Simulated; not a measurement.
Consider a (001) superlattice of 2 unit cells of CaTiO3 and 6 of KNbO3 (both in the cubic perovskite type), in-plane lattice that of SrTiO3; the cell holds Ca2O24Ti2K6Nb6 (CaTiO3 and KNbO3 held in this type, which need not be the stable form; untilted, as the cell's symmetry holds it, where a distortion can lie lower; ending in P4mm, so no longer cubic).

Method: PBE (plane waves to 420 eV, PAW). Spin–orbit coupling is left out; the runs are not spin-polarised. Its k-point mesh 9×9×1, Fermi–Dirac width 0.05 eV.

Problem. Predict its period.

Solution. period: 33.87 Å
in-plane lattice vector: 3.936 Å
strain of bulk CaTiO3 held on this lattice, in plane and along the normal: +1.40 %, then -0.79 %
strain of bulk KNbO3 held on this lattice, in plane and along the normal: -2.23 %, then +0.92 %
The period is longer than these bulk strains alone would give; P4mm allows polar displacements along the normal.
